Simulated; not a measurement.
**Response to strain in ZnCu2GeS4**

The reference is ZnCu$_{2}$GeS$_{4}$ (space group I-4, No. 82; a = 5.360 Å, c = 10.650 Å). Axes: x, y, z lie along a, b, c of the conventional cell.

Strains are applied to the cell and any free atomic positions relax; under biaxial strain the out-of-plane vector relaxes too.

Level of theory: PBE (plane waves to 420 eV, PAW, no spin-orbit coupling).

```tsv
change	volume per atom	band gap	electron mass
base	19.12 Å³	0.47 eV	0.10 mₑ along c, 0.11 mₑ across (at Γ)
biaxial strain −2.12 %, plane normal [001], relaxed out of plane	18.77 Å³	0.56 eV	0.11 mₑ (at Γ)
isotropic strain +1.43 %	19.95 Å³	0.31 eV	0.076 mₑ along c, 0.089 mₑ across (at Γ)
isotropic strain +5.57 %	22.50 Å³	zero	–
uniaxial strain ε_yy = +0.81 %	19.28 Å³	0.44 eV	0.097 mₑ along z, 0.11 mₑ across (at Γ)
tensor shear ε_yz = +0.49 %	19.12 Å³	0.47 eV	…
```

**Question.** Complete the table.

**Answer.** 
- tensor shear ε_yz = +0.49 %, electron mass: 0.10 mₑ along z, 0.11 mₑ across (at Γ)

Masses are band curvatures over ±0.01 Å⁻¹ around the edge. Stability against distortions was not tested. The final runs are not spin-polarised. Gaps under 0.05 eV, about the width of the smearing, are given as zero. The zero or small gap of ZnCu2GeS4 under isotropic strain +5.57 % can change with the level of theory.

The program is an electronic-structure code.
